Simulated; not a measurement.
SiF4 (I-43m, No. 217, 5 atoms in the cell), treated with PBE0 (PAW).

From the output:

```
WARN output.stress: scf.exx.energy_threshold = 1e-6 eV is looser than the 5e-8 eV advised for a stress under a hybrid functional (1e-8 eV for each atom of the …
Crystal: 5 atoms, lattice volume = 81.322 Å³
Basis set: ecut = 460 eV, 1865 PW (Γ), exchange–correlation on 72×72×72 points (8 copies of the dense FFT grid, shifted against one another)
Bands: 21, of which v1, the nominal top of the filled ones, is band 16 counted from 1 (15 counted from 0)
Symmetry: 24 space group operations
Space group: I-43m (ITA 217), of the structure as read, at distance tolerance 4.3e-5 Å
k-points: 16 of 216 (time reversal used)
Functional: x = pbe(κ = 0.804, μ = 0.2195149727645171), c = pbe(β = 0.06672455060314922), warm-up for x = 0.75 pbe(κ = 0.804, μ = 0.2195149727645171) + 0.25 exact, c = pbe(β = 0.06672455060314922)
SCF iter   1: F=—  HF=-3873.904155 eV  |F-HF|=—  |Δ(HF+E_count)|=         —  Δρ=1.11e-3  dr2=3.83e-4
SCF iter   2: F=-3873.904639 eV  HF=-3873.904476 eV  |F-HF|=1.63e-4  |Δ(HF+E_count)|=   3.21e-4  Δρ=5.20e-4  dr2=4.79e-5
Crystal: 5 atoms, lattice volume = 81.322 Å³
Initial density: handed on by an earlier stage of this run
Functional: x = 0.75 pbe(κ = 0.804, μ = 0.2195149727645171) + 0.25 exact, c = pbe(β = 0.06672455060314922)
  ...
Crystal: 5 atoms, lattice volume = 81.322 Å³
SCF iter   3: F=—  HF=-3874.466667 eV  |F-HF|=—  |Δ(HF+E_count)|=   2.26e-7  Δρ=9.37e-6  dr2=2.98e-8
SCF iter   4: F=-3874.466667 eV  HF=-3874.466667 eV  |F-HF|=7.59e-11  |Δ(HF+E_count)|=   1.11e-8  Δρ=6.29e-7  dr2=4.09e-10
SCF 3 converged in 4 iterations: F = -3874.466667 eV  dr2 = 4.09e-10
Free energy (F): -3874.466667 eV
Internal energy: -3874.466667 eV  (E = F + TS)
E sigma→0 (E₀):  -3874.466667 eV
Fermi energy:    0.015729 eV
--- Forces (eV/Å), atoms counted from 1 ---
  atom   1  Si    -0.00000000    -0.00000000    -0.00000000
  atom   2  F      0.05049567     0.05049567     0.05049567
  atom   3  F     -0.05049567    -0.05049567     0.05049567
  atom   4  F     -0.05049567     0.05049567    -0.05049567
  atom   5  F      0.05049567    -0.05049567    -0.05049567
--- Stress (GPa, compression-positive) ---
        0.244741       0.000000       0.000000
       -0.000000       0.244741       0.000000
        0.000000       0.000000       0.244741
  P = ⅓ Tr σ = 0.2447 GPa (2.447 kbar)
```

Problem. Write an input file that could have produced this run (the log leaves some choices open).

Solution. One answer among several that fit: 
Input:
```yaml
crystal:
  lattice:
    - [-2.72929, 2.72929, 2.72929]
    - [2.72929, -2.72929, 2.72929]
    - [2.72929, 2.72929, -2.72929]
  atoms:
    - { symbol: Si, position: [0.0, 0.0, 0.0] }
    - { symbol: F, position: [0.67, 0.67, 0.67] }
    - { symbol: F, position: [0.0, 0.0, 0.33] }
    - { symbol: F, position: [0.0, 0.33, 0.0] }
    - { symbol: F, position: [0.33, 0.0, 0.0] }
basis:
  ecutwfc: 460
  ecutrho_ratio: 4
  xc_grid: 2
kpoints:
  mp_grid: { grid: [6, 6, 6] }
hamiltonian:
  xc: pbe0
  dispersion: none
  pseudopotentials: { kind: paw }
scf:
  occupations: { method: fermi_dirac, width: 0.01 }
  convergence: { dr2_threshold: 0.0000000005 }
output:
  forces: true
  stress: true
  eigenvalues: true
```

The PAW data were made under PBE.

Note: cell and atoms aren't relaxed at this level (largest force component 0.05 eV/Å, pressure 0.2 GPa).
